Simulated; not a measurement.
BAs (R3m), r2SCAN with spin-orbit coupling, rigid bands: Condition of this run: biaxial stress in (111) of -12.8 GPa (compression positive) (the target of the relaxation). band gap 1.14 eV, N_c = 6.20e19 cm⁻³ and N_v = 4.22e18 cm⁻³ at 300 K, direction-averaged conductivity masses of 0.338 mₑ (electrons) and 0.280 mₑ (holes). Take k_BT = 0.02585 eV.

**Question.** What thermal injection velocity √(2k_BT/πm) limits a ballistic channel?

**Answer.** 9.25e6 cm/s for electrons and 1.02e7 cm/s for holes, a ratio of √(m_h/m_e) = 0.910, for dilute carriers with the averaged masses. Under this stress the conductivity masses depend strongly on direction: electrons are the lighter carriers in the (111) plane and holes along [111], so which carrier is faster depends on the channel's direction.

**Question.** Find the intrinsic carrier density and the intrinsic Fermi level.

**Answer.** n_i = √(N_c N_v) exp(−E_g/2k_BT) = 1.62e19 × exp(−22.05) = 4.3e9 cm⁻³. The level lies (k_BT/2) ln(N_v/N_c) = -35 meV from mid-gap (positive towards the conduction band). Each 0.1 eV added to the gap lowers n_i by a factor of 6.9.

**Question.** A film of it is 8 nm thick. Estimate the confinement energies in an infinite well.

**Answer.** ħ²π²/(2m t²) = 0.376 eV·nm²/(m/mₑ × t²) gives 17.4 meV for electrons and 21.0 meV for holes, so the gap would widen to about 1.18 eV. Finite barriers and nonparabolic bands lower this, and with several valleys or bands the heaviest mass along the normal sets the lowest level, not this average.

Rigid, parabolic bands with the computed gap; masses take one relaxation time for all states. Geometry: cell and atoms relaxed with PBEsol.
